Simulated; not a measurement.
ZnF2: response to strain

Consider ZnF2 in the rutile structure (space group P4_2/mnm, No. 136; a = 4.717 Å, c = 3.129 Å). Axes: x, y, z lie along a, b, c of the conventional cell.

Strains are applied to the cell and any free atomic positions relax.

Calculations: Kohn–Sham DFT with the PBEsol functional, run with PAW and 420 eV plane waves, scalar-relativistic without spin-orbit coupling.

Notes on the quantities. energy relative to the base: free energy F; pressure: mean of the normal stresses, compression positive.

```tsv
change	shortest interatomic distance	energy relative to the base	pressure	largest internal atomic displacement
base	2.027 Å	0 meV/atom	0.00 GPa	–
uniaxial strain ε_xx = −3.00 %	1.997 Å	+4.0 meV/atom	3.11 GPa	0.093 Å
uniaxial strain ε_xx = −2.40 %	2.001 Å	+2.6 meV/atom	2.55 GPa	0.065 Å
uniaxial strain ε_xx = −1.80 %	2.007 Å	+1.5 meV/atom	1.94 GPa	0.040 Å
uniaxial strain ε_xx = −1.20 %	2.013 Å	+0.7 meV/atom	1.29 GPa	0.018 Å
uniaxial strain ε_xx = −0.60 %	2.020 Å	+0.2 meV/atom	0.64 GPa	–
```

No phonon test of stability was made.
